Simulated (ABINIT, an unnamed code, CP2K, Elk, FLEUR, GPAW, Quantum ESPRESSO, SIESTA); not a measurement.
# ZnSnP2 (I-42d, 8 atoms in the cell) computed with different codes at matched settings

Self-consistent single point.

```
ZnSnP2
1.0
   -2.85255     2.85255     5.71992
    2.85255    -2.85255     5.71992
    2.85255     2.85255    -5.71992
Zn Sn P
2 2 4
Cartesian
  0.00000   2.85255   2.85996
  0.00000   0.00000   0.00000
  2.85255   0.00000   2.85996
  0.00000   0.00000   5.71992
  1.30430   1.42628   1.42998
 -1.42628   1.54825   4.28994
  1.54825   1.42628   7.14990
  4.27883   1.30430  -1.42998
```

All programs got the same cell, k-point mesh and kind of occupations (some realise fixed ones as a very narrow smearing) (in the unnamed code's words: kpoints.mp_grid.grid = 4 4 4; scf.occupations.method = fixed); potentials, basis and cutoffs are each program's usual ones.

```
code                                                                                                                                model  pressure (GPa)  largest force (eV/Å)  gap on the mesh (eV)  k-points           cutoff
----------------  -----------------------------------------------------------------------------------------------------------------------  --------------  --------------------  --------------------  --------  ---------------
FLEUR                                                                        PBE, all-electron FLAPW (FLEUR), scalar-relativistic valence               –                 0.030                 0.682        13  Kmax 3.9 1/bohr
unnamed                                                                                                            PBE, default PAW files           -0.12                 0.037                 0.683        13          default
Quantum ESPRESSO                                                          PBE, PseudoDojo standard norm-conserving (PBE) pseudopotentials           -0.08                 0.043                 0.672        13            85 Ry
SIESTA            GGA PBE, numerical atomic orbitals DZP, PseudoDojo PBE standard norm-conserving potentials (rewritten from UPF to PSML)           -0.47                 0.138                 0.815        44      grid 300 Ry
ABINIT                                                                                                        PBE, PAW (JTH v2.0 PBE PAW)           -0.17                 0.041                 0.675        13            60 Ry
GPAW                                                                                         PBE, GPAW PAW datasets PBE (gpaw-data 1.0.1)           -0.13                 0.008                 0.686        13           850 eV
Elk                                                                 PBE, all-electron FP-LAPW, Elk's shipped species files, LAPW+lo basis               –                     –                 0.652        16       rgkmax 7.5
CP2K                                                              PBE, GPW, DZVP-MOLOPT-SR-GTH basis, GTH-PBE potentials (GTH_POTENTIALS)            0.71                 0.069                 0.737        36      grid 600 Ry
```

A dash marks a value that a program does not give, or that is left out as unsure.

Gaps are read on the mesh.

The spread over the programs that give each value: pressure within 1.18 GPa; largest force within 0.130 eV/Å; gap on the mesh within 0.163 eV.

The starting cell comes from a database of computed structures (which also holds hypothetical and non-ambient phases and stackings), without a prior relaxation at this level. Its lattice was rescaled by a random factor within 2.5 % of one.

Problem. Why do the programs differ, and what cannot be compared?

Solution. Differences of this kind can come from the potentials, where these differ, and from what each basis and cutoff leave unconverged. The valence holds different numbers of electrons (FLEUR 72, the unnamed code 72, Quantum ESPRESSO 88, SIESTA 88, ABINIT 72, GPAW 72, CP2K 52). The zero of total energies and Fermi levels follows the potentials and each program's conventions, so they are not compared here. SIESTA and CP2K use small atom-centred bases, whose incompleteness enters pressures, forces and empty levels differently from a plane-wave cutoff. FLEUR and Elk treat all electrons, but the usual bases taken here (sphere radii, linearisation, local orbitals, empty states) were not tested for convergence, so the values are no reference for the others. The unnamed code's pressure is given at a fixed set of plane waves, as the other plane-wave codes print theirs; with its correction for the finite basis it is -0.08 GPa. The programs reduce the same mesh by symmetry to different extents, which changes the work and not the result. In the gap, SIESTA (by 0.136) lies more than 0.12 eV from the median of the plane-wave programs. In the force vectors, SIESTA (by 0.099) lies more than 0.08 eV/Å from the median of the plane-wave programs.

Keys are those of the unnamed code.
